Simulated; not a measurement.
Start from C in the diamond structure (space group Fd-3m, No. 227).

```
C
1.0
    0.00000     1.78581     1.78581
    1.78581     0.00000     1.78581
    1.78581     1.78581     0.00000
C
2
Cartesian
  1.78581   1.78581   1.78581
  2.67871   2.67871   2.67871
```

Cartesian axes are those of the cell as printed.

Level of theory: plane-wave PAW DFT at the PBE level (unnamed code 420 eV), no SOC, earlier PAW set.

Strains are applied to the cell and any free atomic positions relax.

One change was made to it. Results:

The band gap decreases by 0.77 eV, from 4.13 eV to 3.36 eV; the valence-band top at Γ (three highest levels, from the VBM) goes from 0.00, 0.00, 0.00 eV to 0.00, -0.18, -0.20 eV; the shortest interatomic distance drops by 0.032 Å, from 1.547 Å to 1.515 Å.

Question: Which change produced these results?
A) uniaxial strain ε_xx = +0.79 %
B) tensor shear ε_yz = +3.39 %
C) strain tensor (xx, yy, zz, yz, xz, xy) = (+0.66, −1.38, −0.33, −0.84, +0.12, −0.25) %

Answer: B, tensor shear ε_yz = +3.39 %. For comparison, the band gap in the other runs: uniaxial strain ε_xx = +0.79 % gives 4.01 eV; strain tensor (xx, yy, zz, yz, xz, xy) = (+0.66, −1.38, −0.33, −0.84, +0.12, −0.25) % gives 3.75 eV.

Stability against distortions was not tested.
